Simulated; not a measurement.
Start from CdGeAs2 in the chalcopyrite structure (space group I-42d, No. 122; a = 6.0477 Å, c = 11.4884 Å). Axes: x, y, z lie along a, b, c of the conventional cell.

Structures relaxed with PBE (PAW, without spin-orbit coupling).

Base:

Simulated powder pattern, Cu Kα1, λ = 1.54056 Å (kinematic, ideal powder, no thermal factors, no anomalous dispersion; the 14 strongest lines at most, above 2 %, up to 2θ = 90°):

```json
[
 {"2θ (°)": "25.95", "I/Imax (%)": "100", "hkl": "(112)"},
 {"2θ (°)": "34.03", "I/Imax (%)": "3.8", "hkl": "(211)"},
 {"2θ (°)": "42.23", "I/Imax (%)": "25", "hkl": "(220)"},
 {"2θ (°)": "43.42", "I/Imax (%)": "48", "hkl": "(204)"},
 {"2θ (°)": "50.24", "I/Imax (%)": "31", "hkl": "(312)"},
 {"2θ (°)": "52.31", "I/Imax (%)": "14", "hkl": "(116)"},
 {"2θ (°)": "61.26", "I/Imax (%)": "7.8", "hkl": "(400)"},
 {"2θ (°)": "64.88", "I/Imax (%)": "3.6", "hkl": "(008)"},
 {"2θ (°)": "67.66", "I/Imax (%)": "5.8", "hkl": "(332)"},
 {"2θ (°)": "69.40", "I/Imax (%)": "11", "hkl": "(316)"},
 {"2θ (°)": "78.04", "I/Imax (%)": "15", "hkl": "(424)"},
 {"2θ (°)": "80.50", "I/Imax (%)": "7.4", "hkl": "(228)"},
 {"2θ (°)": "83.08", "I/Imax (%)": "6.3", "hkl": "(512)"},
 {"2θ (°)": "87.94", "I/Imax (%)": "3.2", "hkl": "(1 1 10)"}
]
```

The change: the cell is stretched by 2.25 % along x with no lateral relaxation; the atoms relax in the strained cell.

How do the reflections move or split?


Simulated powder pattern, Cu Kα1, λ = 1.54056 Å (kinematic, ideal powder, no thermal factors, no anomalous dispersion; the 14 strongest lines at most, above 2 %, up to 2θ = 90°):

```json
[
 {"2θ (°)": "25.77", "I/Imax (%)": "100", "hkl": "(112)"},
 {"2θ (°)": "41.75", "I/Imax (%)": "26", "hkl": "(220)"},
 {"2θ (°)": "42.94", "I/Imax (%)": "24", "hkl": "(204)"},
 {"2θ (°)": "43.42", "I/Imax (%)": "24", "hkl": "(024)"},
 {"2θ (°)": "49.29", "I/Imax (%)": "16", "hkl": "(312)"},
 {"2θ (°)": "50.13", "I/Imax (%)": "15", "hkl": "(132)"},
 {"2θ (°)": "52.20", "I/Imax (%)": "14", "hkl": "(116)"},
 {"2θ (°)": "59.77", "I/Imax (%)": "4.1", "hkl": "(400)"},
 {"2θ (°)": "66.88", "I/Imax (%)": "5.9", "hkl": "(332)"},
 {"2θ (°)": "68.62", "I/Imax (%)": "5.7", "hkl": "(316)"},
 {"2θ (°)": "69.31", "I/Imax (%)": "5.6", "hkl": "(136)"},
 {"2θ (°)": "76.71", "I/Imax (%)": "7.5", "hkl": "(424)"},
 {"2θ (°)": "77.71", "I/Imax (%)": "7.4", "hkl": "(244)"},
 {"2θ (°)": "80.17", "I/Imax (%)": "7.3", "hkl": "(228)"}
]
```

The indices refer to the base's conventional cell; one index is shown for lines that coincide. The space group is now I2_12_12_1 (No. 24).

Stability against distortions was not tested.
